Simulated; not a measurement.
System: Be vacancy in BeS (F-43m) (charge state -2). The step: a nearby Be atom hops onto the vacant site; the atom moves 3.36 Å along (0.00, 0.49, -0.49) of the unit cell; the moving atom starts with neighbours S at 2.04, S at 2.13, 2 S at 2.14 Å and ends with S at 2.04, S at 2.13, 2 S at 2.14 Å. DFT values are from the program (plane-wave PAW, 420 eV unless said) in a cell of 64 host sites, spin-restricted, static, with no finite-size correction. The charge state is imposed; whether it is stable for some Fermi level was not computed. Forms of the defect that were not tried may lie lower. For the PBE band: the saddle point's order was not checked, and it lies on a symmetry element of the cell, where a band can be held.

| Level | Forward barrier (eV) | Cost of the band or of the saddle's single point |
|---|---|---|
| CHGNet universal potential (has no charge state), its own band | 1.02 | - |
| PBE, a 2×2×2 k-point mesh shifted by half a step, band relaxed | 1.57 | around 14 core-minutes (rough) |

The program is a code for electronic structure.
